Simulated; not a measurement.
Base system: CsPbCl₃ in the cubic perovskite structure (space group Pm-3m, No. 221; a = 5.674 Å).

Levels (PAW): r2SCAN (500 eV, no SOC); HSE06 (420 eV, without spin-orbit coupling).

The geometry is relaxed with r2SCAN.

| Property | Result |
|---|---|
| r2SCAN lowest conduction level above the VBM at special points | R 2.46 eV; M 3.01 eV; X 3.49 eV; Γ 3.99 eV |

Question: How does going to HSE06 change the lowest conduction level above the VBM at special points?

Answer: The lowest conduction level above the VBM at special points becomes R 2.78 eV; M 3.35 eV; X 3.84 eV; Γ 4.26 eV (r2SCAN: R 2.46 eV; M 3.01 eV; X 3.49 eV; Γ 3.99 eV).

Single points use the geometry relaxed with r2SCAN. HSE06 was sampled on its mesh, a few special points and the semilocal edge points, so its gap is an upper bound. The levels and masses belong to the bands next to the band gap. Stability against distortions was not tested. Many cubic perovskites are stable only at high temperature; tilts and polar distortions were not tested. This is not the structure that CsPbCl3 has at room temperature and ambient pressure.
